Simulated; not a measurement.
Take LiF in the rock salt structure (space group Fm-3m, No. 225; a = 4.008 Å) as the base. Axes: x, y, z lie along the cube axes.

Level of theory: PBEsol, PAW, 420 eV (without spin-orbit coupling).

Strains are applied to the cell and any free atomic positions relax.

One change was made to it. Results:

| quantity | base | after |
|---|---|---|
| band gap | 9.05 eV | 8.99 eV |
| energy relative to the base (free energy F) | 0 meV/atom | +0.8 meV/atom |
| gap character | direct at Γ | direct at Γ |

Task: Which of these changes matches the shifts?
(A) tensor shear ε_xy = +0.29 %
(B) tensor shear ε_xy = +1.14 %
(C) tensor shear ε_xy = +2.00 %

Result: B, tensor shear ε_xy = +1.14 %. For comparison, the band gap in the other runs: tensor shear ε_xy = +0.29 % gives 9.03 eV; tensor shear ε_xy = +2.00 % gives 8.93 eV.

No phonon test of stability was made. k-point labels follow each cell's own Brillouin zone.
